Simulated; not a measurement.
Base system: PtS2 in the CdI2 type structure (space group P-3m1, No. 164; layered; relaxed with 0.1 eV smearing).

```
PtS2
1.0
    3.55953     0.00000     0.00000
   -1.77976     3.08264     0.00000
    0.00000     0.00000     4.38247
Pt S
1 2
Direct
  0.00000   0.00000   0.00000
  0.33333   0.66667   0.27136
  0.66667   0.33333   0.72864
```

Cartesian axes are those of the cell as printed. At this level of theory the layers sit much closer together than in real PtS2, and the bands overlap (a metal), whereas real bulk PtS2 is a semiconductor.

Calculations: PBEsol-D3(BJ) (plane waves to 420 eV, PAW, no SOC).

One thing is altered: uniaxial strain ε_zz = −1.00 %, all other strain components held at zero, atoms relaxed at fixed cell.

Task: Predict the stress tensor and what it implies for the stiffness.

Result: Stress of the strained cell less that of the base (GPa, compression positive):
```
    0.5     0.0     0.0
    0.0     0.5     0.0
    0.0     0.0     0.9
```

Then −Δσ_ii/ε with ε = -0.0100 gives relaxed-ion elastic constants: C33 ≈ 91 GPa, C13 ≈ 51 GPa and C23 ≈ 51 GPa.

These constants belong to the cell with closely spaced layers and shouldn't be taken as those of real PtS2. Stability against distortions was not tested. The final runs are not spin-polarised.

The program is a first-principles code.
